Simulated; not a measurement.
For TiN (rock salt, Fm-3m) at 500 K, the quasi-harmonic free energy with PBE gives a volume expansion coefficient α_V = 30.82 × 10⁻⁶ K⁻¹, an isothermal bulk modulus B_T = 251.9 GPa, a molar volume V_m = 11.734 cm³/mol and C_V = 45.95 J/(mol K).

Work out the Grüneisen parameter, C_P and the adiabatic bulk modulus.

γ = α_V B_T V_m / C_V = 1.98. C_P − C_V = α_V² B_T V_m T = 1.40 J/(mol K), so C_P = 47.36 J/(mol K). B_S = B_T C_P/C_V = B_T (1 + α_V γ T) = 259.6 GPa.
